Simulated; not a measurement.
Consider TaP (space group P-6m2, No. 187; a = 3.2828 Å, c = 3.3158 Å; a generated, hypothetical WC-type cell, not the known body-centred tetragonal phase of TaP; relaxed with 0.1 eV smearing). Axes: x lies along a and z along c of the hexagonal cell.

Computed with PBEsol (PAW; 420 eV plane waves; no spin-orbit coupling).

The change: the cell is compressed by 1.52 % along z with no lateral relaxation; the atoms relax in the strained cell.

**Question.** Predict the stress tensor and what it implies for the stiffness.

**Answer.** Stress of the strained cell less that of the base (GPa, compression positive):
```
    2.7     0.0     0.0
    0.0     2.7     0.0
    0.0     0.0     7.1
```

Then −Δσ_ii/ε with ε = -0.0152 gives secant stiffness values (nonlinear terms included at this strain): C33 ≈ 465 GPa, C13 ≈ 178 GPa and C23 ≈ 178 GPa.

As a check, the harmonic strain energy −½ V₀ Δσ:ε is 5.2 meV/atom; the computed energy rise is 5.1 meV/atom.

Stability against distortions was not tested. The final runs are not spin-polarised.
